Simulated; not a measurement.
Output of an unnamed-code run (abridged):

```
WARN the atoms were moved onto the symmetric positions of the space group found under crystal.symmetry.tolerance 1.0e-5 (fractional …
WARN dft: RAYON_NUM_THREADS=1 ignored (pool sized by the plan → 1); use --threads N
Pseudopotentials: kind: paw
Pseudopotential: Cd, paw, valence charge 20
Pseudopotential: I, paw, valence charge 17
Crystal: 12 atoms, lattice volume = 484.258 Å³
Basis set: ecut = 420.4159175005146 eV, 9525 PW (Γ), exchange–correlation on 60×60×400 points (8 copies of the dense FFT grid, shifted against one another)
Bands: 130, of which v1, the nominal top of the filled ones, is band 108 counted from 1 (107 counted from 0)
Symmetry: 12 space group operations
Space group: P-3m1 (ITA 164), of the structure as read, at distance tolerance 7.9e-5 Å
k-points: 5 of 25
PAW frozen core: Cd, regenerated for the run's functional, and the local potential with it
PAW frozen core: I, regenerated for the run's functional, and the local potential with it
Initial density: superposition of atomic densities (chi_scale 0.1, normalization cell, long waves kept (reshape's long-wave potential 0.27 eV rms))
Initial wavefunctions: pseudopotential atomic-orbital guess
Eigensolver: davidson
Functional: x = revpbe(κ = 1.245, μ = 0.2195149727645171), c = pbe(β = 0.06672455060314922)
SCF iter   1: F=—  HF=-93215.370894 eV  |F-HF|=—  |Δ(HF+E_count)|=         —  Δρ=5.90e-2  dr2=3.59e1  ethr=3.10e-3  ⟨swp⟩=7.4  Hψ=2612  notcnv=0  defer=13
all-band conjugate gradients solve this SCF's bands
preconditioner: auto → Resta (q_TF=auto, 2.385 Å⁻¹)
SCF iter   2: F=—  HF=-93204.994070 eV  |F-HF|=—  |Δ(HF+E_count)|=    1.04e1  Δρ=1.22e-2  dr2=6.67e-1  ethr=3.10e-3  ⟨swp⟩=3.8  Hψ=1345  notcnv=0  defer=86
SCF iter   3: F=—  HF=-93204.922604 eV  |F-HF|=—  |Δ(HF+E_count)|=   7.15e-2  Δρ=5.86e-3  dr2=8.89e-2  ethr=3.09e-4  ⟨swp⟩=3.2  Hψ=952  notcnv=0  defer=86
SCF iter   4: F=—  HF=-93204.978041 eV  |F-HF|=—  |Δ(HF+E_count)|=   5.54e-2  Δρ=1.36e-3  dr2=9.84e-3  ethr=4.12e-5  ⟨swp⟩=3.0  Hψ=1148  notcnv=0  defer=86
SCF iter   5: F=—  HF=-93204.982068 eV  |F-HF|=—  |Δ(HF+E_count)|=   4.03e-3  Δρ=4.48e-4  dr2=1.19e-3  ethr=4.55e-6  ⟨swp⟩=2.0  Hψ=1256  notcnv=0  defer=86
SCF iter   6: F=—  HF=-93204.982879 eV  |F-HF|=—  |Δ(HF+E_count)|=   8.11e-4  Δρ=1.20e-4  dr2=1.21e-4  ethr=5.49e-7  ⟨swp⟩=2.0  Hψ=1085  notcnv=0  defer=86
SCF iter   7: F=—  HF=-93204.983254 eV  |F-HF|=—  |Δ(HF+E_count)|=   3.74e-4  Δρ=4.32e-5  dr2=5.71e-5  ethr=5.59e-8  ⟨swp⟩=2.2  Hψ=826  notcnv=0  defer=86
SCF iter   8: F=—  HF=-93204.983404 eV  |F-HF|=—  |Δ(HF+E_count)|=   1.50e-4  Δρ=1.79e-5  dr2=3.61e-6  ethr=2.64e-8  ⟨swp⟩=2.0  Hψ=716  notcnv=0  defer=86
SCF iter   9: F=—  HF=-93204.983415 eV  |F-HF|=—  |Δ(HF+E_count)|=   1.06e-5  Δρ=5.36e-6  dr2=1.93e-7  ethr=1.67e-9  ⟨swp⟩=2.4  Hψ=826  notcnv=0  defer=86
SCF iter  10: F=-93204.983416 eV  HF=-93204.983416 eV  |F-HF|=5.37e-8  |Δ(HF+E_count)|=   1.43e-6  Δρ=2.13e-6  dr2=2.54e-8  ethr=4.63e-11  ⟨swp⟩=16.0  Hψ=3747  notcnv=0
SCF 1 converged in 10 iterations: F = -93204.983416 eV  dr2 = 2.54e-8
SCF converged after 10 iterations
Free energy (F): -93204.983416 eV
Harris-Foulkes:  -93204.983416 eV  (|F-HF|=5.37e-8)
Internal energy: -93204.983416 eV  (E = F + TS)
E sigma→0 (E₀):  -93204.983416 eV
Fermi energy:    6.038693 eV
--- Per-component energies (eV) ---
  E_band       = -5301.751763
  E_kinetic    = 3027.739065
  E_local      = -38061.575983  (includes V_loc(G=0)·N_el)
  E_nonlocal   = 1395.538038
  E_hartree    = 17428.542818
  E_xc         = -1487.367898
  E_vxc        = -1665.942456  (∫ρ·V_xc dr)
  E_paw        = -54742.824334  (= ΣΔE_a)
  E_vpaw       = -4854.580612  (= ΣTr[D̂ρ^β])
  E_aug_tail   = -0.018692  (compensation charges beyond the density's cutoff)
  E_ewald      = -20764.344572
  E_core_change = -0.671859  (= ΣΔE_core)
  E_smearing   = -0.000000  (= −TS)
  E_closure    = -0.000000  (closes the sum)
  Σ components = -93204.983416   (vs F -93204.983416, Δ=0.00e0)
--- Forces (eV/Å), atoms counted from 1 ---
  atom   1  Cd     0.00000000    -0.00000000     0.00000000
  atom   2  Cd     0.00000000    -0.00000000     0.00436698
  atom   3  Cd    -0.00000000     0.00000000    -0.00436698
  atom   4  Cd     0.00000000     0.00000000     0.00000000
  atom   5  I      0.00000000    -0.00000000    -0.09757500
  atom   6  I      0.00000000     0.00000000     0.09757500
  atom   7  I     -0.00000000    -0.00000000     0.06872074
  atom   8  I      0.00000000     0.00000000    -0.06872074
  atom   9  I      0.00000000    -0.00000000    -0.10178180
  atom  10  I     -0.00000000     0.00000000     0.10178180
  atom  11  I     -0.00000000    -0.00000000     0.06802011
  atom  12  I     -0.00000000     0.00000000    -0.06802011
  max |Σ_I F_I| component: 7.23e-20 eV/Å
--- Stress (GPa, compression-positive) ---
        0.600922       0.000000       0.000000
        0.000000       0.600922      -0.000000
        0.000000      -0.000000       0.473369
  P = ⅓ Tr σ = 0.5584 GPa (5.584 kbar)
  The stress holds the Pulay correction. Without it, at fixed plane waves, as pw.x and ABINIT print it: P = 0.5441 GPa
--- Band table (eV; the first three rows and the last of 5) ---
  k-point 0: bands = ["-96.6078", "-96.6050", "-96.6050", "-96.5990", "-57.6758", "-57.6758", "-57.6737", "-57.6731", "-57.6731", "-57.6731", "-57.6731", "-57.6704", "-57.6704", "-57.6670", "-57.6670", "-57.6648", "-38.8260", "-38.8260", "-38.8260", [...]
  k-point 1: bands = ["-96.6078", "-96.6050", "-96.6050", "-96.5990", "-57.6758", "-57.6758", "-57.6737", "-57.6731", "-57.6731", "-57.6731", "-57.6731", "-57.6704", "-57.6704", "-57.6671", "-57.6670", "-57.6648", "-38.8260", "-38.8260", "-38.8259", [...]
  k-point 2: bands = ["-96.6078", "-96.6050", "-96.6050", "-96.5990", "-57.6759", "-57.6758", "-57.6737", "-57.6732", "-57.6732", "-57.6731", "-57.6731", "-57.6704", "-57.6704", "-57.6671", "-57.6670", "-57.6648", "-38.8260", "-38.8260", "-38.8257", [...]
  k-point 4: bands = ["-96.6078", "-96.6050", "-96.6050", "-96.5990", "-57.6759", "-57.6758", "-57.6737", "-57.6732", "-57.6732", "-57.6731", "-57.6731", "-57.6704", "-57.6704", "-57.6671", "-57.6671", "-57.6648", "-38.8259", "-38.8259", "-38.8257", [...]
```

The structure:

```xyz
12
Lattice="4.3505 0.0000 0.0000 -2.1753 3.7677 0.0000 0.0000 0.0000 29.5436" Properties=species:S:1:pos:R:3 pbc="T T T"
Cd     0.0000     0.0000     0.0000
Cd     2.1753     1.2559    22.1562
Cd     0.0000     2.5118     7.3874
Cd     0.0000     0.0000    14.7718
I      0.0000     0.0000     9.1340
I      0.0000     0.0000    20.4096
I      2.1753     1.2559    13.0317
I      0.0000     2.5118    16.5119
I      0.0000     2.5118    23.9046
I      2.1753     1.2559     5.6390
I      2.1753     1.2559    27.8035
I      0.0000     2.5118     1.7401
```

Reconstruct the input of this run.

Other spellings and defaults could give the same log, and not every line can be read from it. The input that was run (DFT, revPBE, plane waves, PAW files made with PBE):

Unnamed-code input:
```yaml
crystal:
  lattice:
    - [4.350523, 0.000000, 0.000000]
    - [-2.175262, 3.767664, 0.000000]
    - [0.000000, 0.000000, 29.543595]
  atoms:
    - { symbol: Cd, position: [0.000000, 0.000000, 0.000000] }
    - { symbol: Cd, position: [0.666667, 0.333333, 0.749950] }
    - { symbol: Cd, position: [0.333333, 0.666667, 0.250050] }
    - { symbol: Cd, position: [0.000000, 0.000000, 0.500000] }
    - { symbol: I, position: [0.000000, 0.000000, 0.309170] }
    - { symbol: I, position: [0.000000, 0.000000, 0.690830] }
    - { symbol: I, position: [0.666667, 0.333333, 0.441100] }
    - { symbol: I, position: [0.333333, 0.666667, 0.558900] }
    - { symbol: I, position: [0.333333, 0.666667, 0.809130] }
    - { symbol: I, position: [0.666667, 0.333333, 0.190870] }
    - { symbol: I, position: [0.666667, 0.333333, 0.941100] }
    - { symbol: I, position: [0.333333, 0.666667, 0.058900] }
basis:
  ecutwfc: 30.9 Ry
kpoints:
  mp_grid:
    grid: [5, 5, 1]
hamiltonian:
  xc: revpbe
  pseudopotentials:
    paw: { folder: ./paw }
    kind: paw
scf:
  occupations:
    method: fermi_dirac
    width: 0.0015 Ry
output:
  forces: true
  eigenvalues: true
  stress: true
```

The starting cell comes from a database of computed structures (which also holds hypothetical and non-ambient phases and stackings), without a prior relaxation at this level. Its lattice was rescaled by a random factor within 2.5 % of one. Spin-orbit coupling is off. The unnamed code's pressure includes its estimate of the finite-basis (Pulay) stress.

The unnamed code is a program for electronic structure.
